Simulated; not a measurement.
# Point defect B on the Si site (B_Si) in metastable Si (P6_3/mmc)

All values below come from PBE, PAW (plane waves to 420 eV). The supercell holds 96 host sites (3×2×2 repeats of the unit cell), with a 2×2×2 shifted k-point sampling for the final energies. Site at the start: the Si site. Finite-size correction: monopole term and site-potential alignment. Dielectric constants: PBE linear response of the host. A cell of this size leaves errors of a few tenths of an eV.  Spin–orbit coupling is left out. Each state is the lowest found from its start.

Formation energies E_f are given with the Fermi level at the valence-band maximum. Chemical conditions: host crystal and elements as references (Δμ(Si) = 0.011 eV, Δμ(B) = 0.00 eV; B taken from its element, since no compound that bounds it was computed at this level; only phases computed here count, gases as isolated molecules at 0 K). Reference phases: B: alpha boron, Si: silicon.

```csv
charge,moment (μB),largest move off a lattice site (Å),image correction with alignment (eV),"E_f, host crystal and elements as references (eV)"
+2*,quenched,0.28,–,–
+1*,not spin-polarised,0.28,–,–
0*,quenched,0.28,–,–
−1,not spin-polarised,0.28,0.17,0.66
−2*,quenched,0.28,–,–
```

* At this level the carrier isn't localised at the defect: at charge +2 holes occupy the valence band; at charge +1 holes occupy the valence band; at charge 0 holes occupy the valence band; at charge −2 electrons occupy the conduction band. Such a state is shallow or no state of the defect, and this cell gives it no level.

Starting moments that weren't kept: charge +2 began with 1 μB and ended with 0.0; charge 0 began with 1 μB and ended with 0.0; charge −2 began with 1 μB and ended with 0.0.

Flagged in the runs: a doubtful potential alignment, a host whose relaxation on this sampling wasn't shown to rest.

All states together cost very roughly 4 core-hours.
